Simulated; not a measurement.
The reference is EuO in the rock salt structure (space group Fm-3m, No. 225; a = 5.0616 Å; ferromagnetic). Axes: x, y, z lie along the cube axes.

(Cell as relaxed with PBE.)

Levels (PAW): PBE (420 eV, spin-orbit coupling left out); r2SCAN (500 eV, no spin-orbit coupling).

Each level relaxes its own structure.

```
base                      PBE    r2SCAN
-------------------  --------  --------
volume per atom      16.21 Å³  16.07 Å³
lattice parameter a   5.062 Å   5.047 Å
band gap                 zero      zero
largest site moment   6.58 μB   6.65 μB
```

It is then changed as follows: a free-standing slab of 2 layers (4 atoms, 2 a layer) is cut normal to the z axis, with 15 Å of vacuum and the in-plane cell held at bulk.

```json
[
 {"quantity": "excess energy per area of both faces (slab less bulk energy over the cell's area: twice a surface energy) (uncertain by up to 0.05 J/m²)", "PBE": "0.97 J/m²", "r2SCAN": "1.17 J/m²"},
 {"quantity": "shortest interatomic distance", "PBE": "2.352 Å", "r2SCAN": "2.342 Å"},
 {"quantity": "largest site moment", "PBE": "6.51 μB", "r2SCAN": "6.57 μB"},
 {"quantity": "magnetic state", "PBE": "ferromagnetic", "r2SCAN": "ferromagnetic"}
]
```

PBE's excess energy per area of both faces lies 0.194 J/m² below r2SCAN's; PBE's shortest interatomic distance lies 0.010 Å above r2SCAN's (0.4 %); PBE's largest site moment lies 0.06 μB below r2SCAN's; the two agree on the magnetic state. Neither level is exact; r2SCAN is the comparison here, not a measurement.

Real EuO is ferromagnetic at low temperature, as set here; other magnetic orders were not compared. The state of the 4f shell was not checked for lower solutions. The excess energy carries the mismatch between the slab's and the bulk's meshes. Stability against distortions was not tested. No Hubbard U is applied: real EuO is a semiconductor, and the zero gap is a failure of both levels, so the slab's values rest on a bulk that is wrongly metallic.
